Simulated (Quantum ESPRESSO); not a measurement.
Quantum ESPRESSO is run on LaAlO3 (R-3c, 10 atoms in the cell), and the run fails. The aim is a self-consistent single point with DFT, LDA (PZ), plane waves, GBRV 1.5 ultrasoft (LDA) pseudopotentials.

This input was run:

```fortran
&control
    calculation = 'scf',
    prefix = 'pwscf',
    outdir = './tmp',
    pseudo_dir = './',
    tprnfor = .true.,
    tstress = .true.,
/
&system
    ibrav = 5,
    celldm(1) = 10.1097246318,
    celldm(4) = 0.497776616789,
    nat = 10,
    ntyp = 3,
    ecutwfc = 40,
    ecutrho = 200,
    occupations = 'smearing',
    smearing = 'gaussian',
    degauss = 0.0036749,
/
ATOMIC_SPECIES
La   138.9055  la_lda_v1.uspp.F.UPF
Al    26.9815  al_lda_v1.uspp.F.UPF
O     15.9990  o_lda_v1.2.uspp.F.UPF
ATOMIC_POSITIONS crystal
La    0.2500000000    0.2500000000    0.2500000000
La    0.7500000000    0.7500000000    0.7500000000
Al    0.0000000000    0.0000000000    0.0000000000
Al    0.5000000000    0.5000000000    0.5000000000
O     0.7817300000    0.2500000000    0.7182700000
O     0.2182700000    0.7500000000    0.2817300000
O     0.7182700000    0.7817300000    0.2500000000
O     0.2817300000    0.2182700000    0.7500000000
O     0.2500000000    0.7182700000    0.7817300000
O     0.7500000000    0.2817300000    0.2182700000
K_POINTS automatic
4 4 4  0 0 0
```

Output, abridged:

```
     This program is part of the open-source Quantum ESPRESSO suite
     for quantum simulation of materials; please cite

 %%%%%%%%%%%%%%%%%%%%%%%%%%%%%%%%%%%%%%%%%%%%%%%%%%%%%%%%%%%%%%%%%%%%%%%%%%%%%%
     Error in routine  read_namelists (1):
      bad line in namelist &electrons: "4 4 4  0 0 0" (error could be in the previous line)
 %%%%%%%%%%%%%%%%%%%%%%%%%%%%%%%%%%%%%%%%%%%%%%%%%%%%%%%%%%%%%%%%%%%%%%%%%%%%%%

     stopping ...
```

Problem. From the messages shown, name the fault and mend the input.

Solution. The fault is a required namelist left out. The program reads the namelists in a fixed order, even empty ones. To fix it, add the namelist. The program stopped before any SCF iteration.

The sound input it was made from differs as follows (other fixes are possible):
```diff
+&electrons
+    conv_thr = 1e-10,
+    mixing_beta = 0.4,
+/
```

With that input, the run converged in 14 iterations: free energy E − TS -5620.6055 eV; top of the valence band (on the code's own zero) 11.19 eV; gap on the k-point mesh 3.84 eV; pressure -6.11 GPa; largest force (vector length) 0.042 eV/Å (DFT, LDA (PZ), plane waves, GBRV 1.5 ultrasoft (LDA) pseudopotentials).

On the sound input: the starting cell comes from a database of computed structures (which also holds hypothetical and non-ambient phases and stackings), without a prior relaxation at this level. Its lattice was rescaled by a random factor within 2.5 % of one. With a pressure of about -6 GPa the cell is away from its equilibrium volume at this level.
